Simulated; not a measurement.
## Point defect Li interstitial in wurtzite GaN

Method: PBE, PAW (plane waves to 420 eV). The supercell holds 96 host sites (3×2×2 repeats of the orthorhombic 8-atom cell), with a 2×2×2 shifted k-point sampling for the final energies. Site at the start: void with 3N nearest. Finite-size correction: monopole term and site-potential alignment. Dielectric constants: PBE linear response of the host. Host gap at this level: 1.71 eV. A cell of this size leaves errors of a few tenths of an eV. Levels are measured in PBE's own, too narrow, gap. Spin–orbit coupling is left out. Each state is the lowest found from its start.

Formation energies E_f are given with the Fermi level at the valence-band maximum. Chemical conditions: Ga-rich (Δμ(Li) = -0.65 eV, bounded by LiGa (Fd-3m); only phases computed here count, gases as isolated molecules at 0 K); N-rich (Δμ(Li) = -0.012 eV, bounded by Li2Ga (Cmcm), as Li3N was left out: it would hold Δμ(Li) well lower, so the N-rich E_f below is too low; only phases computed here count, gases as isolated molecules at 0 K). Reference phases: Li: bcc Li.

The name describes the start; the neighbours show where the added atom ended.

```tsv
charge	moment (μB)	largest move off a lattice site (Å)	neighbours of the added atom at the end (Å)	image correction with alignment (eV)	E_f, Ga-rich (eV)	E_f, N-rich (eV)
+1	not spin-polarised	0.12	N 1.96, N 1.96, N 1.96	0.23	-0.01	-0.65
0*	quenched	0.12	N 1.96, N 1.96, N 1.96	–	–	–
```

* At this level the carrier isn't localised at the defect: at charge 0 electrons occupy the conduction band. Such a state is shallow or no state of the defect, and this cell gives it no level.

Starting moments that weren't kept: charge 0 began with 1 μB and ended with 0.0.

No other site or start that was run ended lower by more than 0.1 eV.

Flagged in the runs: a host whose relaxation on this sampling wasn't shown to rest.
